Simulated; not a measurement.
**CaFe2As2: pressure series**

Take CaFe2As2 (space group I4/mmm, No. 139; non-magnetic; a cell from a computed database, its experimental status unchecked) as the base.

```yaml
crystal:
  lattice:
    - [-1.96495, 1.96495, 5.09542]
    - [1.96495, -1.96495, 5.09542]
    - [1.96495, 1.96495, -5.09542]
  atoms:
    - { symbol: Ca, position: [0.50000, 0.50000, 0.00000] }
    - { symbol: Fe, position: [0.75000, 0.25000, 0.50000] }
    - { symbol: Fe, position: [0.25000, 0.75000, 0.50000] }
    - { symbol: As, position: [0.86325, 0.86325, 0.00000] }
    - { symbol: As, position: [0.13675, 0.13675, 0.00000] }
```

Cell and atoms are relaxed at each pressure.

The values are results of an electronic-structure code, PBEsol, PAW, cutoff 420 eV, no SOC, not measurements.

```csv
variant,shortest interatomic distance,c/a ratio
base,2.279 Å,2.593
pressure −2 GPa,2.286 Å,2.616
pressure −1 GPa,2.283 Å,2.604
pressure 0.3 GPa,2.278 Å,2.590
pressure 0.7 GPa,2.276 Å,2.587
pressure 1.5 GPa,2.273 Å,2.580
pressure 3 GPa,2.268 Å,2.569
pressure 5 GPa,(withheld),(withheld)
pressure 7.5 GPa,2.253 Å,2.548
pressure 10 GPa,2.245 Å,2.540
```

Task: Complete the table.

Result: 
- pressure 5 GPa, shortest interatomic distance: 2.261 Å
- pressure 5 GPa, c/a ratio: 2.558

Load acts through the strain it causes; cell and atoms are relaxed under it. No phonon test of stability was made. Competing high-pressure phases were not computed. Only parallel iron moments were seeded for the base, and they were not kept. The stripe antiferromagnetic order that real CaFe2As2 has at low temperature and ambient pressure (in an orthorhombic cell) was not tried, so the whole series follows the non-magnetic, collapsed tetragonal phase. The base started in Fmmm and relaxed to I4/mmm at this level. The final runs are not spin-polarised.
